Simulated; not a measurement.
Consider interstitial Na in silicon, charge state +1. Calculation: PBE, PAW (plane waves to 420 eV).

Settings: 64 host sites, the relaxed PBE lattice, a 2×2×2 k-point mesh shifted by half a step, smearing 0.01 eV, spin-restricted, no image-charge correction. Static, classical nuclei. The charge state is imposed; whether it is stable for some Fermi level was not computed. Sites that were not tried may lie lower.

Barriers: single points on a 3×3×3 k-point mesh shifted by half a step at the bands' geometries.

The step: a direct jump of one Na atom. Atoms about the jump, Cartesian Å from the middle of the jump, before and after:

```json
[
 {"atom": "Na1", "x0": "-0.68", "y0": "0.68", "z0": "0.68", "x1": "0.68", "y1": "-0.68", "z1": "-0.68"},
 {"atom": "Si2", "x0": "0.77", "y0": "2.13", "z0": "-0.77", "x1": "0.68", "y1": "2.11", "z1": "-0.68"},
 {"atom": "Si3", "x0": "-0.68", "y0": "0.68", "z0": "-2.11", "x1": "-0.77", "y1": "0.77", "z1": "-2.13"},
 {"atom": "Si4", "x0": "-2.13", "y0": "-0.77", "z0": "-0.77", "x1": "-2.11", "y1": "-0.68", "z1": "-0.68"},
 {"atom": "Si5", "x0": "2.11", "y0": "0.68", "z0": "0.68", "x1": "2.13", "y1": "0.77", "z1": "0.77"},
 {"atom": "Si6", "x0": "-0.68", "y0": "-2.11", "z0": "0.68", "x1": "-0.77", "y1": "-2.13", "z1": "0.77"},
 {"atom": "Si7", "x0": "0.77", "y0": "-0.77", "z0": "2.13", "x1": "0.68", "y1": "-0.68", "z1": "2.11"},
 {"atom": "Si8", "x0": "-2.13", "y0": "2.13", "z0": "2.13", "x1": "-2.05", "y1": "2.06", "z1": "2.06"},
 {"atom": "Si9", "x0": "2.06", "y0": "-2.06", "z0": "-2.05", "x1": "2.13", "y1": "-2.13", "z1": "-2.13"},
 {"atom": "Si10", "x0": "0.70", "y0": "-0.70", "z0": "-3.43", "x1": "0.68", "y1": "-0.68", "z1": "-3.47"},
 {"atom": "Si11", "x0": "-0.68", "y0": "3.47", "z0": "0.68", "x1": "-0.70", "y1": "3.43", "z1": "0.70"},
 {"atom": "Si12", "x0": "-3.47", "y0": "0.68", "z0": "0.68", "x1": "-3.43", "y1": "0.70", "z1": "0.70"},
 {"atom": "Si13", "x0": "-0.68", "y0": "0.68", "z0": "3.47", "x1": "-0.70", "y1": "0.70", "z1": "3.43"},
 {"atom": "Si14", "x0": "0.70", "y0": "-3.43", "z0": "-0.70", "x1": "0.68", "y1": "-3.47", "z1": "-0.68"},
 {"atom": "Si15", "x0": "3.43", "y0": "-0.70", "z0": "-0.70", "x1": "3.47", "y1": "-0.68", "z1": "-0.68"}
]
```

Question: Where do these atoms stand at the saddle point, and how high is it?

Answer: 
| atom | x | y | z |
|---|---|---|---|
| Na1 | 0.00 | 0.01 | 0.00 |
| Si2 | 0.78 | 2.22 | -0.78 |
| Si3 | -0.78 | 0.78 | -2.21 |
| Si4 | -2.21 | -0.77 | -0.78 |
| Si5 | 2.21 | 0.78 | 0.78 |
| Si6 | -0.78 | -2.21 | 0.78 |
| Si7 | 0.78 | -0.77 | 2.21 |
| Si8 | -2.00 | 2.01 | 2.01 |
| Si9 | 2.01 | -2.00 | -2.01 |
| Si10 | 0.66 | -0.65 | -3.43 |
| Si11 | -0.66 | 3.44 | 0.66 |
| Si12 | -3.43 | 0.66 | 0.66 |
| Si13 | -0.66 | 0.66 | 3.43 |
| Si14 | 0.66 | -3.43 | -0.66 |
| Si15 | 3.43 | -0.65 | -0.66 |
It lies 1.10 eV above the start and 1.10 eV above the end. The saddle point's order was not checked, and it lies on a symmetry element of the cell, where a band can be held.
